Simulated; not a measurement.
BP: response to strain

The parent structure is BP in the zinc blende structure (space group F-43m, No. 216; a = 4.520 Å). Axes: x, y, z lie along the cube axes.

Strains are applied to the cell and any free atomic positions relax; under biaxial strain the out-of-plane vector relaxes too.

Method: PBEsol (PAW, no spin-orbit coupling).

```json
[
 {"case": "biaxial strain −2.50 %, plane normal [111], relaxed out of plane", "gap character": "indirect, Γ → F–Γ (11 % along)", "ratio −ε⊥/ε∥": "0.22"},
 {"case": "biaxial strain −1.67 %, plane normal [111], relaxed out of plane", "gap character": "indirect, Γ → F–Γ (16 % along)", "ratio −ε⊥/ε∥": "0.22"},
 {"case": "biaxial strain −1.25 %, plane normal [111], relaxed out of plane", "gap character": "indirect, Γ → F–Γ (16 % along)", "ratio −ε⊥/ε∥": "0.22"},
 {"case": "biaxial strain −0.83 %, plane normal [111], relaxed out of plane", "gap character": "indirect, Γ → F–Γ (17 % along)", "ratio −ε⊥/ε∥": "0.22"},
 {"case": "biaxial strain −0.42 %, plane normal [111], relaxed out of plane", "gap character": "indirect, Γ → F–Γ (17 % along)", "ratio −ε⊥/ε∥": "–"},
 {"case": "biaxial strain +0.42 %, plane normal [111], relaxed out of plane", "gap character": "indirect, Γ → F–Γ (17 % along)", "ratio −ε⊥/ε∥": "–"},
 {"case": "biaxial strain +0.83 %, plane normal [111], relaxed out of plane", "gap character": "indirect, Γ → F–Γ (17 % along)", "ratio −ε⊥/ε∥": "…"},
 {"case": "biaxial strain +2.08 %, plane normal [111], relaxed out of plane", "gap character": "indirect, Γ → F–Γ (17 % along)", "ratio −ε⊥/ε∥": "0.20"},
 {"case": "biaxial strain +2.50 %, plane normal [111], relaxed out of plane", "gap character": "indirect, Γ → F–Γ (17 % along)", "ratio −ε⊥/ε∥": "0.20"}
]
```

Complete the table.


- biaxial strain +0.83 %, plane normal [111], relaxed out of plane, ratio −ε⊥/ε∥: 0.21

Whether these cells are dynamically stable was not tested. k-point labels follow each cell's own Brillouin zone. Band edges are located only to the nearest point of a coarsely sampled k-path, so the differences between 11, 16 and 17 % along F–Γ are within about one step and show no resolved shift of the minimum.
